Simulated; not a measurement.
**Effect of uniaxial stress, 1 GPa tension along x on CaF2**

The parent structure is CaF₂ in the fluorite structure (space group Fm-3m, No. 225; a = 5.421 Å). Axes: x, y, z lie along the cube axes.

It is then changed as follows: uniaxial stress, 1 GPa tension along x; all other stress components relax to zero.

The values are results of PBEsol/PAW, spin-orbit coupling left out, not measurements. Settings: 11×11×11 k-points, 0.05 eV Fermi–Dirac smearing.

```tsv
quantity	base	changed	shift
volume per atom	13.27 Å³	13.32 Å³	+0.05 Å³
space group	Fm-3m (No. 225)	I4/mmm (No. 139)	–
shortest interatomic distance	2.347 Å	2.350 Å	+0.003 Å
energy relative to the base (free energy F)	0 meV/atom	+0.3 meV/atom	+0.3 meV/atom
band gap (an upper bound: an edge found on the path is not a true extremum; the base alone)	7.25 eV	7.21 eV	-0.04 eV
strain response (xx, yy, zz)	–	(+0.69, −0.15, −0.15) %	–
```

Final structure:

```xyz
3
Lattice="0.0000 2.7062 2.7062 2.7290 0.0000 2.7062 2.7290 2.7062 0.0000" Properties=species:S:1:pos:R:3 pbc="T T T"
Ca     0.0000     0.0000     0.0000
F      1.3645     1.3531     1.3531
F      4.0935     4.0593     4.0593
```

Cost of the whole job for the changed cell (relaxation, final SCF and bands): around 40 core-seconds (rough).

Stability under load was not tested beyond the relaxation.
